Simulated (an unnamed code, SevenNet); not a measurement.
# SiS2 (I-42d, No. 122, 6 atoms in the cell; start mp-7583; a measured phase of this formula has another space group): properties by level of theory

| level (code) | lattice parameter a (Å) | lattice parameter c (Å) |
|---|---|---|
| SevenNet-0 | … | 8.720 |
| SevenNet-l3i5 | … | 8.674 |
| PBE0 (unnamed code) | 5.581 | 8.671 |

Question: Complete the blanks.

Answer: 
- SevenNet-0, lattice parameter a (Å): 5.652
- SevenNet-l3i5, lattice parameter a (Å): 5.678

Caveats: the relaxation could not lower the start's symmetry, so the cell can be a saddle point above a distorted one (SevenNet-0, SevenNet-l3i5, PBE0). The unnamed code's density-functional and Hartree–Fock values are scalar-relativistic unless marked +SOC, with PAW data made under PBE.

The computed numbers hold no vibrational or temperature effects.

A start named mp-… is a Materials Project structure, which need not be a measured phase.

The unnamed code is a quantum-chemistry and plane-wave program.
